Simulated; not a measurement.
Base system: VBiO4 (space group I4_1/a, No. 88; a = 5.1660 Å, c = 11.7795 Å). Axes: x, y, z lie along a, b, c of the conventional cell.

Method: PBE (PAW, no spin-orbit coupling), earlier PAW set.

One thing is altered: the cell is stretched by 4.00 % along z with no lateral relaxation; the atoms relax in the strained cell.

### Question
Predict the stress tensor and what it implies for the stiffness.

### Answer
Stress of the strained cell less that of the base (GPa, compression positive):
```
  -3.08    0.00    0.00
   0.00   -3.08    0.00
   0.00    0.00   -5.20
```

Then −Δσ_ii/ε with ε = 0.0400 gives secant stiffness values (nonlinear terms included at this strain): C33 ≈ 130 GPa, C13 ≈ 77 GPa and C23 ≈ 77 GPa.

As a check, the harmonic strain energy −½ V₀ Δσ:ε is 8.5 meV/atom; the computed energy rise is 9.1 meV/atom.

Stability against distortions was not tested. Starting moments died away, wholly or in part, for the base; another magnetic solution may exist. The final runs are not spin-polarised.
